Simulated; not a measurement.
Start from Mg2Si (space group Fm-3m, No. 225; a = 6.338 Å).

Now apply this change: a hydrostatic pressure of 4.5 GPa.

Levels (PAW): r2SCAN (500 eV, no spin-orbit coupling); HSE06+SOC (420 eV, noncollinear with spin-orbit coupling).

The geometry is relaxed with r2SCAN.

| Property | Value |
|---|---|
| r2SCAN lowest conduction level above the VBM at special points | X 0.37 eV; U 1.02 eV; K 1.02 eV; Γ 2.95 eV |
| r2SCAN valence-band top at Γ | 0.00, 0.00, 0.00 eV |

### Question
What does HSE06+SOC give at this geometry for the lowest conduction level above the VBM at special points and valence-band top at Γ?

### Answer
The lowest conduction level above the VBM at special points becomes X 0.47 eV; U 1.15 eV; K 1.15 eV; Γ 2.97 eV (r2SCAN: X 0.37 eV; U 1.02 eV; K 1.02 eV; Γ 2.95 eV); the valence-band top at Γ (three highest Kramers pairs, from the VBM) changes from 0.00, 0.00, 0.00 eV to 0.00, 0.00, -0.04 eV. The threefold valence maximum splits by Δso ≈ 37 meV.

Single points use the geometry relaxed with r2SCAN. Their cutoffs differ, which shifts pressures a little. HSE06 was sampled on its mesh, a few special points and the semilocal edge points, so its gap is an upper bound. The spin-orbit shifts are approximate. The levels and masses belong to the bands next to the band gap. Load acts through the strain it causes; cell and atoms are relaxed under it. Stability against distortions was not tested.
